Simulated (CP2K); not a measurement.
**A short convergence ladder for PtS2 (P3m1, 3 atoms in the cell)**

```xyz
3
Lattice="3.5223 0.0000 0.0000 -1.7611 3.0504 0.0000 0.0000 0.0000 5.0148" Properties=species:S:1:pos:R:3 pbc="T T T"
Pt     0.0000     0.0000     0.0500
S      0.0000     2.0336     1.1534
S      1.7612     1.0168     3.8614
```

Base method: PBE, GPW, DZVP-MOLOPT-SR-GTH basis, GTH-PBE potentials (GTH_POTENTIALS) in CP2K.

Base settings: CUTOFF = 500 Ry; REL_CUTOFF = 50 Ry; SMEAR/METHOD = FERMI_DIRAC; ELECTRONIC_TEMPERATURE = 580.23 K; KPOINTS/SCHEME = MONKHORST-PACK 4 4 2; GAMMA_CENTERED = T; XC_FUNCTIONAL = PBE; Pt/BASIS_SET = DZVP-MOLOPT-SR-GTH-q18; Pt/POTENTIAL = GTH-PBE-q18; S/BASIS_SET = DZVP-MOLOPT-SR-GTH-q6.

**The width of Fermi-Dirac smearing**

The mesh stays at the base's, so the ladder's end is converged at best in this setting alone.

Only quantities that move along the ladder and can be compared are tabulated; the gap is left out on so coarse a mesh.

| ELECTRONIC_TEMPERATURE | free energy less the last step's (meV/atom) | pressure (GPa) | largest difference of a force vector from the last step's (eV/Å) |
|---|---|---|---|
| 11604.5 K | -594.07 | 22.31 | 0.967 |
| 5802.26 K | -81.30 | 15.38 | 0.263 |
| 2320.9 K | -2.19 | 13.76 | 0.033 |
| 1160.45 K | -0.06 | 13.68 | 0.003 |
| 232.09 K | 0.00 | 13.68 | 0.000 |

Widest ELECTRONIC_TEMPERATURE that holds the free energy within 5 meV/atom of the last step, with all finer ones: 2320.9 K; the step before is off by 81 meV/atom.

Widest ELECTRONIC_TEMPERATURE that holds the forces within 0.02 eV/Å of the last step, with all finer ones: 1160.45 K; the step before is off by 0.033 eV/Å.

Widest ELECTRONIC_TEMPERATURE that holds the pressure within 1 GPa of the last step, with all finer ones: 2320.9 K; the step before is off by 1.7 GPa.

On the base run: the starting cell has typed, rounded lattice constants, without a prior relaxation at this level. Its lattice was rescaled by up to half a per cent. One atom was moved a little off its site on purpose. Values carry the incompleteness of an atom-centred basis. In the base run, with a pressure of about 14 GPa the cell is away from its equilibrium volume at this level. In the base run, forces exceed 1 eV/Å.
